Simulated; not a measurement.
Start of a relaxation of Al-slab on Ru-slab (a run towards one local minimum of the spacing) (facing atoms over hollows or bridges; layers strained to one cell):

```yaml
crystal:
  lattice:
    - [2.66752, 0.00000, 0.00000]
    - [-1.33376, 2.31014, 0.00000]
    - [0.00000, 0.00000, 33.61800]
  atoms:
    - { symbol: Ru, position: [0.33333, 0.66667, 0.26771] }
    - { symbol: Ru, position: [0.66667, 0.33333, 0.33122] }
    - { symbol: Ru, position: [0.33333, 0.66667, 0.39473] }
    - { symbol: Ru, position: [0.66667, 0.33333, 0.45824] }
    - { symbol: Al, position: [0.00000, 0.00000, 0.52517] }
    - { symbol: Al, position: [0.33333, 0.66667, 0.59420] }
    - { symbol: Al, position: [0.66667, 0.33333, 0.66324] }
    - { symbol: Al, position: [0.00000, 0.00000, 0.73228] }
```

Level of theory: PBE+D3(BJ) (plane waves to 420 eV, PAW). Scalar-relativistic, without spin–orbit coupling; the runs are not spin-polarised. Its k-point mesh 18×18×1, Fermi–Dirac width 0.05 eV. A dipole correction is on.

Held fixed: the whole cell; x and y of atoms 7, 8 are held; free forces relaxed under 0.012 eV/Å.

What does it relax into, and how much energy is released?

The energy falls by 0.101 eV, and the end has space group P3m1, which the start had and the run cannot lower; the largest move of an atom within the cell is 0.151 Å (Al8).

```yaml
crystal:
  lattice:
    - [2.66752, 0.00000, 0.00000]
    - [-1.33376, 2.31014, 0.00000]
    - [0.00000, 0.00000, 33.61800]
  atoms:
    - { symbol: Ru, position: [0.33333, 0.66667, 0.26905] }
    - { symbol: Ru, position: [0.66667, 0.33333, 0.33126] }
    - { symbol: Ru, position: [0.33333, 0.66667, 0.39440] }
    - { symbol: Ru, position: [0.66667, 0.33333, 0.45846] }
    - { symbol: Al, position: [0.00000, 0.00000, 0.52106] }
    - { symbol: Al, position: [0.33333, 0.66667, 0.59191] }
    - { symbol: Al, position: [0.66667, 0.33333, 0.66388] }
    - { symbol: Al, position: [0.00000, 0.00000, 0.73678] }
```
